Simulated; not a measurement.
```xyz
48
Lattice="6.9483 0.2770 0.1369 0.2585 7.5834 0.2239 0.1843 0.3097 10.1833" Properties=species:S:1:pos:R:3 pbc="T T T"
Hf     1.8917     2.0831     2.5184
Hf     1.9850     2.3238     7.5962
Hf     1.9434     5.6518     2.7331
Hf     2.0984     5.8781     7.7659
Si     5.3760     2.1173     2.4813
Si     5.5057     2.3228     7.6244
Hf     5.3358     6.2692     3.2424
Hf     5.5389     6.4587     8.1958
Hf    -0.0343     0.2705    -0.1131
Hf    -0.0268     0.3968     5.0090
Hf     0.1354     3.9836     0.2575
Hf     0.2289     4.1074     5.3380
Hf     3.2290    -0.0808     0.1682
Si     3.2018     0.1997     5.3388
Hf     3.6821     3.6547    -0.0659
Hf     3.7864     3.7377     4.9916
O      1.4141    -0.2859     1.2894
O      1.6061    -0.1938     6.1420
O      2.1757     4.1024     1.3632
O      2.3622     4.2385     6.4773
O      5.4759     0.6035     1.7955
O      5.7627     0.8285     6.9221
O      5.2756     3.3381     1.3486
O      5.3526     3.5328     6.4835
O      2.1555     0.5757     3.9387
O      2.0143     0.7478     8.9059
O      1.7209     3.6958     3.8791
O      1.9116     3.9115     8.9783
O      4.7727     0.1030     4.5210
O      5.2208     0.2853     9.4510
O      5.6065     4.4896     4.2196
O      5.6689     4.7409     9.3076
O      0.5564     2.0670     0.9075
O      0.6794     2.2348     5.9855
O     -0.1002     5.2913     1.7817
O      0.0709     5.4925     6.8157
O      3.1984     1.7862     0.9148
O      3.3236     1.7591     6.0236
O      3.9053     6.0943     1.7960
O      3.9998     6.6240     6.8195
O     -0.2589     1.7751     3.4070
O     -0.1375     2.1168     8.5289
O      0.4251     6.1884     4.1634
O      0.6577     6.2757     9.2575
O      3.9935     2.4630     3.3524
O      4.0999     2.5747     8.4936
O      3.4091     5.6329     4.2243
O      3.5544     5.9703     9.2754
```

Computed with PBE (plane waves to 420 eV, PAW). No spin–orbit coupling; PBE gaps are too small against experiment. Its k-point mesh 3×3×2, Fermi–Dirac width 0.01 eV.

Question: Give the composition and order of this alloy cell, and its volume, bond lengths and gap.

Answer: A 48-atom cell of (Hf,Si)O2 started in the tetragonal zirconia type structure, site fractions Hf 0.812, Si 0.188, short-range order -0.09 among the nearest mixed sites of the first mixed sublattice (0 is random, a negative value favours unlike neighbours), space group P1 at the end, its cell sheared by up to 4° against the end member's.
```
Property                                                                                                                                                                                                                             Value
--------------------------------------------------------  --------------------------------------------------------------------------------------------------------------------------------------------------------------------------------
volume per atom                                                                                                                                                                                                                   11.15 Å³
Hf–O bonds (within 1.22 times the sum of covalent radii)                                                                                                                                      2.214 Å on average, from 2.011 to 2.933 (96)
O–Si bonds (within 1.22 times the sum of covalent radii)                                                                                                                                      1.713 Å on average, from 1.665 to 1.829 (13)
check of the structure type                               not passed: over a tenth of the atoms count other neighbours than the ideal type within 1.2 times their shortest bond (scaled by covalent radii), so no mixing enthalpy is given
PBE gap over the mesh and listed points off it                                                                                                                                                                                     4.31 eV
```
